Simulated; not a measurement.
Run on TaN (P3m1, 2 atoms in the cell): relaxation of the atoms.

Method: LDA (PW92), default PAW files made with PBE (plane waves).

The change in words: one atom moved by 0.15 angstrom; relax: default → atoms; relax.f_tol: default → 0.005 eV/Å. Reference geometry:
```
TaN
1.0
    2.94876     0.00000     0.00000
   -1.47438     2.55370     0.00000
    0.00000     0.00000     2.89885
Ta N
1 1
Direct
  0.00000   0.00000   0.50000
  0.66667   0.33333   0.00000
```

Reference input (self-consistent single point, DFT, LDA (PW92), plane waves, default PAW files made with PBE): basis.ecutwfc = 420 eV; kpoints.mp_grid.grid = 13 13 11; hamiltonian.xc = lda; hamiltonian.pseudopotentials = {kind: paw} (the program's default PAW files); scf.occupations.method = fermi_dirac; scf.occupations.width = 0.1 eV. This run's input differs from it in these lines:

```diff
@@ -6,3 +6,3 @@
   atoms:
-    - { symbol: Ta, position_ang: [0.000000, 0.000000, 1.449426] }
+    - { symbol: Ta, position_ang: [0.000000, 0.000000, 1.599427] }
     - { symbol: N, position_ang: [1.474381, 0.851233, 0.000000] }
@@ -21,2 +21,4 @@
     width: 0.1
+relax:
+  f_tol: 0.005
 output:
```

The program printed (abridged):

```
   [... SCF lines of the steps left out ...]
relax step   1: F+E_penalty+E_count = -10059.08369778 eV  Δ(F+E_penalty+E_count) = +0.000e0 eV  max|allowed force component| = 1.958e0 eV/Å  Δτ_max = 0.0000 Å  (6 SCF iters, dr2 threshold 6.25e-7 eV, accepted)
relax step   2: F+E_penalty+E_count = -10059.20333449 eV  Δ(F+E_penalty+E_count) = -1.196e-1 eV  max|allowed force component| = 7.654e-1 eV/Å  Δτ_max = 0.0443 Å  (6 SCF iters, dr2 threshold 1.00e-4 eV, accepted)
relax step   3: F+E_penalty+E_count = -10059.22670583 eV  Δ(F+E_penalty+E_count) = -2.337e-2 eV  max|allowed force component| = 6.456e-3 eV/Å  Δτ_max = 0.0304 Å  (6 SCF iters, dr2 threshold 3.66e-5 eV, accepted)
relax step   4: F+E_penalty+E_count = -10059.22670583 eV  Δ(F+E_penalty+E_count) = -5.457e-12 eV  max|allowed force component| = 6.461e-3 eV/Å  Δτ_max = 0.0000 Å  (6 SCF iters, accepted)
relax step   5: F+E_penalty+E_count = -10059.22670752 eV  Δ(F+E_penalty+E_count) = -1.689e-6 eV  max|allowed force component| = 4.057e-5 eV/Å  Δτ_max = 0.0003 Å  (6 SCF iters, accepted)
the relaxation is at rest under the 6 symmetry operations that the run kept from its start: a minimum is not shown …
Free energy (F): -10059.226708 eV
Internal energy: -10059.223362 eV  (E = F + TS)
E sigma→0 (E₀):  -10059.225035 eV
Entropy (-TS):   -0.003345 eV (-1.673 meV/atom)
Fermi energy:    19.573326 eV
--- Forces (eV/Å), atoms counted from 1 ---
  atom   1  Ta     0.00000000     0.00000000    -0.00004019
  atom   2  N      0.00000000     0.00000000     0.00004095
--- Stress (GPa, compression-positive) ---
      -14.686773      -0.000000      -0.000000
       -0.000000     -14.686773       0.000000
       -0.000000       0.000000     -17.800697
  P = ⅓ Tr σ = -15.7247 GPa (-157.247 kbar)
   [... lines left out ...]
--- Relaxed structure (5 steps of the walk, 5 accepted, 0 SCFs on fresh bases) ---
  F+E_penalty+E_count = -10059.22670752 eV   max|allowed force component| = 4.057e-5 eV/Å
  atoms:
    - { symbol: Ta, position: [-1.7562461495442462e-17, -1.850369943056621e-17, 0.5258731522634064] }
    - { symbol: N, position: [0.6666666666666667, 0.3333333333333334, 0.025872004697058276] }
```

The run converged.  The full log also holds: “iter 5 did not close the SCF: its close was put off for the readings that it lacked (scf_convergence_deferred on its scf_iter line)”. The full log also holds: “iter 5 did not close the SCF: its close was put off for the readings that it lacked (scf_convergence_deferred on its scf_iter line)”.

Summary of the result:
Free energy E − TS (on the zero of these files): -10059.2267 eV
Fermi level (on the code's own zero): 19.57 eV
Pressure: -15.72 GPa
Relaxation steps: 5

The starting cell comes from a database of computed structures (which also holds hypothetical and non-ambient phases and stackings), without a prior relaxation at this level. Its lattice was rescaled by up to half a per cent. For this run, on top of that: one atom moved by 0.15 angstrom. Spin polarisation is off. The relaxation keeps the symmetry of its start, so its end need not be a minimum. The program's pressure includes its estimate of the finite-basis (Pulay) stress. Without the estimate this run gives -16.29 GPa.

Keys are those of the program.
